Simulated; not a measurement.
## Sb, response to strain

The parent structure is Sb (space group R-3m, No. 166; a = 4.2658 Å, c = 10.6986 Å (hexagonal axes); relaxed with 0.1 eV smearing). Axes: x lies along a and z along c of the hexagonal cell.

Strains are applied to the cell and any free atomic positions relax; under biaxial strain the out-of-plane vector relaxes too; under stress the whole cell relaxes.

Calculations: PBEsol-D3(BJ), no SOC, earlier PAW set.

Notes on the quantities. energy relative to the base: free energy F; pressure: mean of the normal stresses, compression positive.

```csv
case,volume per atom,energy relative to the base,pressure,space group
base,28.10 Å³,0 meV/atom,0.0 GPa,R-3m (No. 166)
"biaxial strain +2.08 %, plane normal [001], relaxed out of plane",___,+6.8 meV/atom,-1.2 GPa,R-3m (No. 166)
isotropic strain +5.24 %,32.75 Å³,+96 meV/atom,-5.8 GPa,R-3m (No. 166)
uniaxial strain ε_yy = +1.21 %,28.44 Å³,+1.3 meV/atom,___,C2/m (No. 12)
uniaxial strain ε_zz = −2.96 %,27.27 Å³,___,___,R-3m (No. 166)
"uniaxial stress, 0.5 GPa compression along z",27.95 Å³,+0.5 meV/atom,–,R-3m (No. 166)
```

**Question.** What belongs in the blanks?

**Answer.** 
- biaxial strain +2.08 %, plane normal [001], relaxed out of plane, volume per atom: 28.53 Å³
- uniaxial strain ε_yy = +1.21 %, pressure: -0.7 GPa
- uniaxial strain ε_zz = −2.96 %, energy relative to the base: +4.8 meV/atom
- uniaxial strain ε_zz = −2.96 %, pressure: 1.4 GPa

Stability under load was not tested beyond the relaxation.
